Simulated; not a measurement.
## InBiN2 (model structure, started from the ScAlN2 type, P3m1, No. 156, 4 atoms in the cell): properties by level of theory

| level (code) | equilibrium lattice constant a (Å) | c axis length (Å) | bulk modulus B0 (GPa) | cohesive energy (eV/atom) | band gap (eV) |
|---|---|---|---|---|---|
| LDA | ? | 6.310 | 109 | 4.23 | 0.00 |
| PBE | ? | 6.440 | ? | ? | 0.00 |
| PBEsol | 3.606 | 6.354 | ? | 3.67 | 0.00 |
| r²SCAN | 3.607 | 6.442 | ? | 3.11 | 0.00 |

**Question.** What belongs in the gaps?

**Answer.** 
- LDA, equilibrium lattice constant a (Å): 3.571
- PBE, equilibrium lattice constant a (Å): 3.655
- PBE, bulk modulus B0 (GPa): 90.7
- PBE, cohesive energy (eV/atom): 3.30
- PBEsol, bulk modulus B0 (GPa): 102
- r²SCAN, bulk modulus B0 (GPa): 97.6

Computed values are for a static lattice. Levels without +SOC have no spin–orbit coupling; where heavier elements are present it shifts gaps, mostly down, and can invert bands. A gap of zero means that the bands touch or overlap; how far they overlap is not shown.  Band gaps are at the PBEsol cell; lattice constants and bulk moduli are from cells relaxed at each level. Cutoffs differ between the levels. The program's density-functional and Hartree–Fock values are scalar-relativistic unless marked +SOC, with PAW data made under PBE.

Caveats: the bulk modulus is −V dP/dV from two relaxed cells at ±2 % in volume (LDA, PBE, PBEsol, r²SCAN). The program's density-functional and Hartree–Fock values are scalar-relativistic unless marked +SOC, with PAW data made under PBE.

Free atoms are spin-polarised, in the lowest state found; at levels without +SOC their spin–orbit coupling is left out.

Computed values are for the static lattice.

A model structure was made by putting elements into a prototype or built by hand; it is no filed structure, need not be a known phase, and can be a saddle point held by its symmetry.
